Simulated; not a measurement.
# Ag-slab (1×1) on Ti-slab (1×1), started at antiparallel, shifted by (1/3,2/3) (facing atoms over hollows or bridges; layers strained to one cell); the local minimum reached from a spacing of 2.3 Å, and another start can end elsewhere

Computed with PBE+D3(BJ) (plane waves to 420 eV, PAW). Scalar-relativistic, without spin–orbit coupling; the runs are not spin-polarised. Its k-point mesh 18×18×1, Fermi–Dirac width 0.05 eV. A dipole correction is on.

The gap between facing atomic planes comes out as 2.34 Å and the step of the vacuum level across the stack (top less bottom) is -0.05 eV. The in-plane strain of Ag-slab against the same thin slab relaxed alone is +0.6 % and the interaction energy of the frozen layers comes out as -245.5 meV/Å². The interaction energy without the D3 term at this geometry comes out as -160.7 meV/Å². The work functions of the lower and upper faces comes out as 4.47 and 4.43 eV.

```
CELL_PARAMETERS angstrom
      2.87922     0.00000     0.00000
     -1.43961     2.49348     0.00000
      0.00000     0.00000    34.19900
ATOMIC_POSITIONS crystal
  Ti 0.33333 0.66667 0.26470
  Ti 0.66667 0.33333 0.32812
  Ti 0.33333 0.66667 0.39760
  Ti 0.66667 0.33333 0.46256
  Ag 0.33333 0.66667 0.53098
  Ag 0.00000 0.00000 0.60036
  Ag 0.66667 0.33333 0.66895
  Ag 0.33333 0.66667 0.73807
```
